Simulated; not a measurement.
Take TiAl (space group P4/mmm, No. 123; a = 2.797 Å, c = 4.032 Å) as the base. Axes: x, y, z lie along a, b, c of the conventional cell.

Method: PBEsol (PAW; 420 eV plane waves; without spin-orbit coupling).

Before the change:

Pressure: 0.0 GPa
Shortest interatomic distance: 2.797 Å

Now apply this change: compressive biaxial strain of 2.15 % in the plane normal to [001], as in epitaxy on a mismatched substrate; the out-of-plane cell vector and the atoms relax.

Q: Predict the new pressure.

A: The pressure (mean of the normal stresses, compression positive) goes from zero to 2.7 GPa.

Without a gap, meshes like the base's 17×17×12 leave anisotropic stresses uncertain by several tenths of a GPa, and small strain energies with them. Whether these cells are dynamically stable was not tested. The final runs are not spin-polarised.
